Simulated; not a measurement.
# HfSi (Pnma, No. 62)

Level of theory: PBE-D3(BJ) (plane waves, PAW).

Run with plane-wave cutoff 500 eV, scalar-relativistic PAW data made under PBE.

Cell (relaxed at this level):

```
HfSi
1.0
    6.82247     0.00000     0.00000
    0.00000     3.75295     0.00000
    0.00000     0.00000     5.20143
Hf Si
4 4
Direct
  0.67522   0.25000   0.37410
  0.32478   0.75000   0.62590
  0.82478   0.75000   0.87410
  0.17522   0.25000   0.12590
  0.54317   0.25000   0.86031
  0.45683   0.75000   0.13969
  0.95683   0.75000   0.36031
  0.04317   0.25000   0.63969
```

- volume per atom = 16.65 Å³/atom

Spin–orbit coupling is not included.

Static lattice: no zero-point or thermal effects.

Cost on a shared machine: around 9 core-minutes (rough).

The program is an electronic-structure code.
